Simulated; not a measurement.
We consider fluorite PbF2 (high-temperature phase), described by G0W0@r²SCAN (hard PAW, contour deformation).

The same calculation (at the measured cell, 17.465 Å³/atom) with different numerical settings; throughout: k mesh 2×2×2:

```
run  response cutoff (eV)  empty bands  quasiparticle gap on the mesh (eV)  quasiparticle gap at Γ (eV)   rough time
---  --------------------  -----------  ----------------------------------  ---------------------------  -----------
1                     100          219                               6.524                       11.163    10 core-s
2                     150          402                               6.669                       11.219    30 core-s
3                     200          618                               6.780                       11.307    50 core-s
4                     250          864                               6.858                       11.379   100 core-s
5                     300         1136                               6.920                       11.444   4 core-min
6                     400         1749                          (withheld)                   (withheld)  10 core-min
```

Question: What belongs in the gaps?

Answer: 
- 6, quasiparticle gap on the mesh (eV): 6.996
- 6, quasiparticle gap at Γ (eV): 11.528

In the column quasiparticle gap on the mesh (eV) the first row differs from the last by -0.472 and the next to last by -0.076.

The last row is no converged limit: other settings stay fixed.

Spin–orbit coupling is not included.

Note: filled d or f shells below the valence bands can shift G0W0 gaps through exchange with them, which wasn't tested here.
